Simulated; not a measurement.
Effect of x(S) = 0.125, 12 atoms, P3m1 on MoTe2

Base system: MoTe2 in the 2H-MoS2 type structure (space group P6_3/mmc, No. 194; a = 3.497 Å, c = 13.696 Å; layered, stacked along the Cartesian z axis).

The other end (x = 1) is MoS₂ (space group P6_3/mmc, No. 194; layered, stacked along the Cartesian z axis): 17.31 Å³/atom, gap 0.78 eV.

Now apply this change: a fraction x = 0.125 of the Te sites is given to S, ordered in a cell of 12 atoms (starting symmetry P3m1) and fully relaxed. The S atoms fill one whole face of one of the four layers in the cell, which makes the stack polar.

Calculations: Kohn–Sham DFT with the PBE-D3(BJ) functional, run with PAW and 420 eV plane waves, without spin-orbit coupling. Settings: 11×11×2 k-points, 0.05 eV Fermi–Dirac smearing, for the changed cell.

```json
[
 {"quantity": "volume per atom", "base": "24.17 Å³", "changed": "23.19 Å³", "shift": "-0.98 Å³"},
 {"quantity": "density", "base": "8.04 g/cm³", "changed": "7.81 g/cm³", "shift": "-0.23 g/cm³"},
 {"quantity": "band gap", "base": "0.60 eV", "changed": "zero", "shift": "–"},
 {"quantity": "mixing energy (to 0.01 eV only: unlike meshes or grids)", "base": "–", "changed": "+0.03 eV/atom", "shift": "–"},
 {"quantity": "deviation of the volume from the linear (Vegard-type) interpolation", "base": "–", "changed": "-0.5 %", "shift": "–"},
 {"quantity": "mean first-shell distances", "base": "–", "changed": "Te–Mo 2.711 Å (end compound 2.716 Å), S–Mo 2.453 Å (end compound 2.400 Å)", "shift": "–"}
]
```

Each cell is one ordered arrangement of few atoms, which overstates ordering effects compared with a random alloy. With Te present, leaving out spin-orbit coupling can change the band edges. No phonon test of stability was made. The final runs are not spin-polarised. The program warned that a D3 coordination switch lies within reach, so dispersion energies are less smooth here. The zero gap of Mo4Te7S belongs to this polar ordering and need not hold for a random alloy; PBE also tends to make gaps too small.
